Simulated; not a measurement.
(SrO)3/(LiCl)5 rock salt (110) superlattice on LiCl

A (110) superlattice of 3 layers of SrO and 5 of LiCl (both in the rock salt type), in-plane lattice that of LiCl; the cell holds Sr3O3Li5Cl5.

These are PBE (plane waves to 420 eV, PAW) values and carry that method's errors. Scalar-relativistic, without spin–orbit coupling; PBE gaps are too small against experiment. Its k-point mesh 7×5×2, Fermi–Dirac width 0.01 eV.

| Quantity | Value |
|---|---|
| period | 15.05 Å |
| in-plane lattice vector | 3.642 Å |
| strain of bulk SrO held on this lattice, in plane and along the normal | -0.87 %, then +0.55 % |
| PBE gap of the superlattice over the mesh and listed points off it | 3.33 eV |

```yaml
crystal:
  lattice:
    - [3.64160, 0.00000, 0.00000]
    - [0.00000, 5.15000, 0.00000]
    - [0.00000, 0.00000, 15.05486]
  atoms:
    - { symbol: Sr, position: [0.00000, 0.00000, 0.00796] }
    - { symbol: O, position: [0.00000, 0.50000, 0.00536] }
    - { symbol: Sr, position: [0.50000, 0.50000, 0.12628] }
    - { symbol: O, position: [0.50000, 0.00000, 0.12628] }
    - { symbol: Sr, position: [0.00000, 0.00000, 0.24461] }
    - { symbol: O, position: [0.00000, 0.50000, 0.24721] }
    - { symbol: Li, position: [0.50000, 0.50000, 0.34635] }
    - { symbol: Cl, position: [0.50000, 0.00000, 0.39056] }
    - { symbol: Li, position: [0.00000, 0.00000, 0.51380] }
    - { symbol: Cl, position: [0.00000, 0.50000, 0.50313] }
    - { symbol: Li, position: [0.50000, 0.50000, 0.62628] }
    - { symbol: Cl, position: [0.50000, 0.00000, 0.62628] }
    - { symbol: Li, position: [0.00000, 0.00000, 0.73876] }
    - { symbol: Cl, position: [0.00000, 0.50000, 0.74943] }
    - { symbol: Li, position: [0.50000, 0.50000, 0.90621] }
    - { symbol: Cl, position: [0.50000, 0.00000, 0.86201] }
```
